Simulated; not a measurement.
CdI2: thickness series

Consider CdI2 in the CdI2 type structure (space group P-3m1, No. 164; a = 4.242 Å, c = 6.825 Å; layered, stacked along the Cartesian z axis).

Free-standing slabs (3 atom(s) a layer) normal to the stacking axis with 15 Å of vacuum; in-plane cell relaxed.

Levels (PAW): PBE-D3(BJ) (420 eV, no spin-orbit coupling); PBEsol-D3(BJ) (420 eV, no spin-orbit coupling).

The base cell above is that of PBE-D3(BJ); each level relaxes its own structures.

```json
[
 {"case": "1 layer", "thickness between the outermost nuclei, PBE-D3(BJ)": "3.48 Å", "thickness between the outermost nuclei, PBEsol-D3(BJ)": "(withheld)"},
 {"case": "2 layers", "thickness between the outermost nuclei, PBE-D3(BJ)": "10.32 Å", "thickness between the outermost nuclei, PBEsol-D3(BJ)": "10.01 Å"},
 {"case": "3 layers", "thickness between the outermost nuclei, PBE-D3(BJ)": "17.15 Å", "thickness between the outermost nuclei, PBEsol-D3(BJ)": "(withheld)"},
 {"case": "4 layers", "thickness between the outermost nuclei, PBE-D3(BJ)": "23.96 Å", "thickness between the outermost nuclei, PBEsol-D3(BJ)": "23.12 Å"}
]
```

### Question
Complete the table.

### Answer

- 1 layer, thickness between the outermost nuclei, PBEsol-D3(BJ): 3.45 Å
- 3 layers, thickness between the outermost nuclei, PBEsol-D3(BJ): 16.58 Å

PBE-D3(BJ) lies above PBEsol-D3(BJ) in every row, by 0.03 Å to 0.84 Å. They put the cases in the same order.

No phonon test of stability was made.
